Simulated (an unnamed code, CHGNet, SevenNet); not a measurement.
CdI2 (P3m1, No. 156, 9 atoms in the cell; start mp-570437; a measured phase of this formula has another space group): properties by level of theory

```json
[
 {"level (code)": "CHGNet-r²SCAN", "equilibrium lattice constant a (Å)": "4.287", "c axis length (Å)": "21.565"},
 {"level (code)": "SevenNet-l3i5", "equilibrium lattice constant a (Å)": "4.337", "c axis length (Å)": "23.240"},
 {"level (code)": "PBE (unnamed code)", "equilibrium lattice constant a (Å)": "4.330", "c axis length (Å)": "23.223"},
 {"level (code)": "PBEsol (unnamed code)", "equilibrium lattice constant a (Å)": "4.221", "c axis length (Å)": "20.913"},
 {"level (code)": "PBE-D3(BJ) (unnamed code)", "equilibrium lattice constant a (Å)": "4.242", "c axis length (Å)": "20.475"}
]
```

Caveats: the relaxation could not lower the start's symmetry, so the cell can be a saddle point above a distorted one (CHGNet-r²SCAN, SevenNet-l3i5, PBE, PBEsol, PBE-D3(BJ)). The unnamed code's density-functional and Hartree–Fock values are scalar-relativistic unless marked +SOC, with PAW data made under PBE.

Computed values are for the static lattice.

A start named mp-… is a Materials Project structure, which need not be a measured phase.

The unnamed code is a program for electronic structure.
